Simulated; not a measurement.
**Response to strain in InP**

The reference is InP in the zinc blende structure (space group F-43m, No. 216; a = 5.8784 Å).

Strains are applied to the cell and any free atomic positions relax.

Method: PBEsol, PAW, 420 eV (scalar-relativistic without spin-orbit coupling).

```json
[
 {"isotropic strain (%)": "-2.5", "pressure (GPa)": "6.0"},
 {"isotropic strain (%)": "-1.5", "pressure (GPa)": "3.4"},
 {"isotropic strain (%)": "-1", "pressure (GPa)": "2.2"},
 {"isotropic strain (%)": "-0.5", "pressure (GPa)": "?"},
 {"isotropic strain (%)": "0", "pressure (GPa)": "0.0"},
 {"isotropic strain (%)": "1", "pressure (GPa)": "-1.9"},
 {"isotropic strain (%)": "1.5", "pressure (GPa)": "-2.7"},
 {"isotropic strain (%)": "2.5", "pressure (GPa)": "-4.2"},
 {"isotropic strain (%)": "3", "pressure (GPa)": "-4.8"}
]
```

### Question
Fit P = P₀ − Bδ + Cδ² with δ = (1 + ε)³ − 1 to the rows shown and predict the withheld row.

### Answer
Least squares on the printed values gives P₀ = 0.0 GPa, B = 68.5 GPa, C = 180 GPa (largest residual 0.0 GPa); this predicts 1.1 GPa, and the run gives 1.0 GPa, in agreement.

No phonon test of stability was made.
